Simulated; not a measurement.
## A computed series for ZnGeAs2: response to strain

Consider ZnGeAs₂ in the chalcopyrite structure (space group I-42d, No. 122; a = 5.6549 Å, c = 11.1873 Å).

Strains are applied to the cell and any free atomic positions relax.

Level of theory: PBEsol, scalar-relativistic without spin-orbit coupling.

```tsv
isotropic strain (%)	band gap (eV)
-2.25	0.58
-1.5	?
-0.75	0.29
0	0.16
```

**Question.** Fit E_g = E₀ + Dε (ε in %) to the rows shown and predict the withheld row.

**Answer.** Least squares on the printed values gives E₀ = 0.16 eV, D = -188 meV per % of strain (largest residual 0.01 eV); this predicts 0.44 eV, and the run gives 0.43 eV, in agreement.

Stability against distortions was not tested. A zero or small gap of ZnGeAs2 can be the functional's error rather than a property of the material.
